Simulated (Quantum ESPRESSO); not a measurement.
Worked example: self-consistent single point of MgF2 (Pnnm, 6 atoms in the cell) in Quantum ESPRESSO.

Computed with PBEsol, SSSP 1.1.2 precision (PBE) pseudopotentials (plane waves; Quantum ESPRESSO 7.5).

```
CELL_PARAMETERS angstrom
      4.57943     0.00000     0.00000
      0.00000     4.66913     0.00000
      0.00000     0.00000     3.04935
ATOMIC_POSITIONS crystal
  Mg 0.50000 0.50000 0.50000
  Mg 0.00000 0.00000 0.00000
  F  0.78583 0.17982 0.50000
  F  0.21417 0.82018 0.50000
  F  0.28583 0.32018 0.00000
  F  0.71417 0.67982 0.00000
```

Reference input (self-consistent single point, DFT, LDA (PZ), plane waves, GBRV 1.5 ultrasoft (LDA) pseudopotentials): ecutwfc = 40 Ry; ecutrho = 200 Ry; occupations = fixed; potentials = {Mg: mg_lda_v1.4.uspp.F.UPF, F: f_lda_v1.4.uspp.F.UPF}; K_POINTS = automatic 6 6 9 0 0 0; nbnd = 26; conv_thr = 1e-08 Ry; mixing_beta = 0.7. This run's input differs from it in these lines:

```diff
@@ -13,6 +13,7 @@
    ntyp = 2
-   ecutwfc = 40
-   ecutrho = 200
+   ecutwfc = 75
+   ecutrho = 600
    occupations = 'fixed'
    nbnd = 26
+   input_dft = 'pbesol'
 /
@@ -23,4 +24,4 @@
 ATOMIC_SPECIES
-Mg    24.3050  mg_lda_v1.4.uspp.F.UPF
-F     18.9984  f_lda_v1.4.uspp.F.UPF
+Mg    24.3050  mg_pbe_v1.4.uspp.F.UPF
+F     18.9984  F.oncvpsp.upf
 CELL_PARAMETERS angstrom
```

Output, abridged:

```
     Self-consistent Calculation

     iteration #  1     ecut=    75.00 Ry     beta= 0.70

---- Real-time Memory Report at c_bands before calling an iterative solver
           427 MiB given to the printing process from OS
           219 MiB allocation reported by mallinfo(arena+hblkhd)
------------------

     Threshold (ethr) on eigenvalues was too large:
     Diagonalizing with lowered threshold

---- Real-time Memory Report at c_bands before calling an iterative solver
           592 MiB given to the printing process from OS
           247 MiB allocation reported by mallinfo(arena+hblkhd)
------------------

   [... lines left out ...]

---- Real-time Memory Report at c_bands before calling an iterative solver
           605 MiB given to the printing process from OS
           260 MiB allocation reported by mallinfo(arena+hblkhd)
------------------

     total energy              =    -447.57580313 Ry
     estimated scf accuracy    <       0.00000025 Ry

     iteration #  7     ecut=    75.00 Ry     beta= 0.70

---- Real-time Memory Report at c_bands before calling an iterative solver
           606 MiB given to the printing process from OS
           261 MiB allocation reported by mallinfo(arena+hblkhd)
------------------
     End of self-consistent calculation

     highest occupied, lowest unoccupied level (ev):     2.1795    9.1420

!    total energy              =    -447.57580317 Ry
     estimated scf accuracy    <          2.5E-09 Ry

     convergence has been achieved in   7 iterations

     Forces acting on atoms (cartesian axes, Ry/au):

     atom    1 type  1   force =     0.00000000    0.00000000   -0.00000000
     atom    2 type  1   force =     0.00000000    0.00000000   -0.00000000
     atom    3 type  2   force =     0.00181591    0.00102595   -0.00000000
     atom    4 type  2   force =    -0.00181591   -0.00102595   -0.00000000
     atom    5 type  2   force =     0.00181591   -0.00102595    0.00000000
     atom    6 type  2   force =    -0.00181591    0.00102595    0.00000000

     Total force =     0.004171     Total SCF correction =     0.000015

          total   stress  (Ry/bohr**3)                   (kbar)     P=       -3.35
  -0.00002737   0.00000000   0.00000000           -4.03        0.00        0.00
   0.00000000  -0.00003380   0.00000000            0.00       -4.97        0.00
   0.00000000   0.00000000  -0.00000709            0.00        0.00       -1.04

   JOB DONE.
```

The run converged in 7 iterations. Against the reference run the pressure goes from -5.04 to -0.33 GPa, the largest force goes from 0.089 to 0.054 eV/Å and the gap on the mesh goes from 6.799 to 6.963 eV.

The starting cell comes from a database of computed structures (which also holds hypothetical and non-ambient phases and stackings), without a prior relaxation at this level. Its lattice was rescaled by a random factor within 2.5 % of one.

Cost on one core of a shared machine: roughly 3 min.
